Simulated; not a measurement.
## Step by step: energy of configuration A over configuration B

We look at the energy of configuration A over configuration B. The value is E(A) − E(B).

A: a slab of ZnO (wurtzite, P6₃mc) cut along (1 0 -1 0), 68 atoms, rectangular cell of 6.56 × 10.59 Å (69.4 Å²), symmetry P1 within 0.02 Å, 11.5 Å thick under 16 Å of vacuum, in-plane vectors held at the crystal's; planes from bottom to top: Zn4O4 × 8 | CH3, its two faces unlike (dipole correction applied); added, foreign or displaced atoms, above the top plane: CH3 bound through C to 1 O at 1.45 Å; partly filled levels (a metallic host or states in the gap) with PBE; spin state with PBE: no moments.

B: a slab of ZnO (wurtzite, P6₃mc) cut along (1 0 -1 0), 68 atoms, rectangular cell of 6.56 × 10.59 Å (69.4 Å²), symmetry P1 within 0.02 Å, 11.9 Å thick under 16 Å of vacuum, in-plane vectors held at the crystal's; planes from bottom to top: Zn4O4 × 6 | Zn8O8 | CH3, its two faces unlike (dipole correction applied); added, foreign or displaced atoms, above the top plane: CH3 bound through C to 1 Zn at 2.11 Å; spin state with PBE: net moment 1.0 μB a cell.

Method: PAW, neutral cells at 0 K with nuclei at rest, on structures from PBE. The program runs with its default PAW set. Other levels take these structures. The lattices are those relaxed with PBE, so at other levels the solids can be strained, which adds to the spread. Larger cells are relaxed from a start prepared with the learned potential CHGNet, on a coarser mesh till forces fall under 0.03 eV/Å, which some starts already meet. A dispersion term (D3(BJ), or D4 for r2SCAN) was computed beside these levels and is taken off wherever the name lacks it. The PAW files were made for PBE and serve at the other functionals too. Space groups of crystals are read within 0.01 Å. Spin states are those reached from the starting moments, not proven ground states.

Total energies of the cells in eV, at zero smearing width. They compare only within one column; the weights balance every element.

```json
[
 {"cell": "A: ZnO(1 0 -1 0) slab with CH3", "atoms": "68", "weight": "+1", "PBE": "-124670.41673", "r2SCAN+D4": "-124932.09951"},
 {"cell": "B: ZnO(1 0 -1 0) slab with CH3", "atoms": "68", "weight": "−1", "PBE": "-124669.66965", "r2SCAN+D4": "-124931.65450"}
]
```

PBE: (-124670.41673) − (-124669.66965) = -0.747 eV.

r2SCAN+D4: (-124932.09951) − (-124931.65450) = -0.445 eV.

What follows from the PBE value: With equal degeneracies and no entropy terms, the ratio of A to B in equilibrium is exp(−ΔE/k_BT) with ΔE = -0.747 eV: 3.5×10^12 at 300 K and 5.8×10^3 at 1000 K.
